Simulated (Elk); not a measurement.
A self-consistent single point of AlNi3 (Pm-3m, 4 atoms in the cell) with Elk.

Method of the run: PBE, all-electron FP-LAPW, Elk's shipped species files, default APW+lo basis (Elk).

The change in words: lattice scaled by 0.98. Reference geometry:
```yaml
crystal:
  lattice:
    - [3.52869, 0.00000, 0.00000]
    - [0.00000, 3.52869, 0.00000]
    - [0.00000, 0.00000, 3.52869]
  atoms:
    - { symbol: Al, position: [0.00000, 0.00000, 0.00000] }
    - { symbol: Ni, position: [0.00000, 0.50000, 0.50000], spin: 2.0 }
    - { symbol: Ni, position: [0.50000, 0.00000, 0.50000], spin: 2.0 }
    - { symbol: Ni, position: [0.50000, 0.50000, 0.00000], spin: 2.0 }
```
(The spins are starting values, not results.)

Reference input (self-consistent single point, DFT, PBE, all-electron FP-LAPW, Elk's shipped species files, default APW+lo basis): xctype = 20; spinpol = true; rgkmax = 7; stype = 0; swidth = 0.00367493 Ha; ngridk = 8 8 8; reducebf = 0.7; nempty = 10 per atom; bfcmt = [[0.0, 0.0, 0.0], [0.0, 0.0, -0.5], [0.0, 0.0, -0.5], [0.0, 0.0, -0.5]]. This run's input differs from it in these lines:

```diff
@@ -25,3 +25,3 @@
 scale
-  6.668252009
+  6.534886478
```

Log, with long lists cut:

```
│ Self-consistent loop started │
│ Loop number : 1 │
 total energy                :     -4812.72081246
 total moment                :    2.745759224
│ Loop number : 2 │
 total energy                :     -4812.91227088
 total moment                :    2.728348843
RMS change in Kohn-Sham potential (target) :    2.121409007     (  0.1000000000E-05)
Absolute change in total energy (target)   :   0.1914584243     (  0.1000000000E-03)
│ Loop number : 3 │
 total energy                :     -4800.78712221
 total moment                :    1.645729430
RMS change in Kohn-Sham potential (target) :    1.297279477     (  0.1000000000E-05)
   [... lines left out ...]
│ Loop number : 21 │
 total energy                :     -4805.57982960
 total moment                :   0.6780357433
RMS change in Kohn-Sham potential (target) :   0.1347670714E-05 (  0.1000000000E-05)
Absolute change in total energy (target)   :   0.4773070941E-04 (  0.1000000000E-03)
│ Loop number : 22 │
 total energy                :     -4805.57984001
 total moment                :   0.6774426254
RMS change in Kohn-Sham potential (target) :   0.2832398657E-06 (  0.1000000000E-05)
Absolute change in total energy (target)   :   0.1525068910E-05 (  0.1000000000E-03)
Convergence targets achieved

│ Loop number : 23 │

Energies :
 Fermi                       :     0.338836872602
 xc effective B-field        :    -0.543740644468E-02
 external B-field            :      0.00000000000
 total energy                :     -4805.57985212
 (external B-field energy excluded from total)

Density of states at Fermi energy :    96.03189969
 (states/Hartree/unit cell)

Estimated indirect band gap :   0.4272595070E-03
 from k-point     17 to k-point     32
Estimated direct band gap   :   0.7384465118E-03
 at k-point     10

Charges :
 core                        :    40.00000000
 valence                     :    57.00000000
 interstitial                :    3.571736503
 muffin-tins (core leakage)
  species :    1 (Al)
   atom    1                 :    11.49232499     (  0.4896638003E-03)
  species :    2 (Ni)
   [... lines left out ...]

Moments :
 interstitial                :  -0.3510915103E-01
 muffin-tins
  species :    1 (Al)
   atom    1                 :  -0.1545455735E-01
  species :    2 (Ni)
   atom    1                 :   0.2426598709
   atom    2                 :   0.2426598709
   atom    3                 :   0.2426598709
 total in muffin-tins        :   0.7125250553
 total moment                :   0.6774159043

│ Self-consistent loop stopped │
```

The run converged in 23 iterations. The count includes the last loop, which Elk runs after its targets are met. Against the reference run the size of the net moment hardly changes (0.18 to 0.17 μB/atom).

The starting cell comes from a database of computed structures (which also holds hypothetical and non-ambient phases and stackings), without a prior relaxation at this level. Its lattice was rescaled by a random factor within 2.5 % of one. For this run, on top of that: lattice scaled by 0.98. The moments shrank to a small part of their start, as expected for AlNi3, a weak itinerant ferromagnet. Values depend on the basis (sphere radii, cutoffs, local orbitals), which need not be converged. The log's line on a gap gives a spacing of levels on this mesh, which the program prints for metals too.

Cost on one core of a shared machine: roughly 60 s.
